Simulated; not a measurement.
Band offset of AlN/ZnO (11-20) on ZnO by the potential line-up, from a (11-20) superlattice of 7 layers of AlN and 7 of ZnO (both in the wurtzite type), in-plane lattice that of ZnO; the cell holds Al14N14Zn14O14. Offsets are the edge of ZnO less that of AlN.

Values marked by level come from PBE (plane waves to 420 eV, PAW); r2SCAN (plane waves to 500 eV, PAW); HSE06 (plane waves to 420 eV, PAW); HSE06 with spin-orbit coupling (plane waves to 420 eV, PAW). Geometries and values that name no level are of the first. Values not marked SOC have no spin–orbit coupling; PBE gaps are too small against experiment. Its k-point mesh 4×5×1, Fermi–Dirac width 0.01 eV. HSE06 ran on meshes of its own (3×3×1, 4×4×7, 4×4×6, 3×3×6 and others); its edges and gaps are taken over the mesh and over extra points off it, mostly where PBE has its edges.

```tsv
quantity (eV)	AlN	ZnO
valence edge over the bulk's mean potential (HSE06)	2.344	1.813
conduction edge over the same (HSE06)	6.749	4.239
```

In the superlattice the mean electrostatic potential energy in ZnO lies -0.170 eV against that in AlN (PBE).

Task: Work out the offsets and the type of alignment.

Result: Valence: 1.813 − (2.344) + (-0.170) = -0.70 eV. Conduction: 4.239 − (6.749) + (-0.170) = -2.68 eV. The junction is type II (staggered).
